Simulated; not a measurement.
Defect migration in rutile TiO2: interstitial Na, charge state +1. The step: Na moves alone to another site; the atom moves 1.30 Å along (0.00, 0.00, -0.44) of the unit cell; the moving atom starts with neighbours 2 O at 2.00, 2 O at 2.17, 2 O at 2.25 Å and ends with 2 O at 2.00, 2 O at 2.18, 2 O at 2.24 Å. A PBE band (plane-wave PAW, one k-point at (0.250, 0.250, 0.250), 72 host sites, 73 SCF runs with any check of the saddle's order, static, no finite-size correction) gives a forward barrier of 0.070 eV. The saddle point's order was not checked, and it lies on a symmetry element of the cell, where a band can be held. The charge state is imposed; whether it is stable for some Fermi level was not computed. Sites that were not tried may lie lower. The start lies 0.13 eV above the lowest site run (PBE).

Single points at the band's start and saddle point can refine it. Rough cost of one point, in units of the band's mean SCF on the same machine:

```csv
Level,Cost of one point
"PBE, a 2×2×2 k-point mesh shifted by half a step",about 4
"r2SCAN at 500 eV, one k-point at (0.250, 0.250, 0.250)",about 2
```

Problem. Which of these move the barrier by more than 0.1 eV, and how far does each move it?

Solution. Not one does. PBE, a 2×2×2 k-point mesh shifted by half a step: +0.01 eV; r2SCAN at 500 eV, one k-point at (0.250, 0.250, 0.250): +0.04 eV. Each functional is compared with PBE at the same k-points.

The program is a first-principles code.
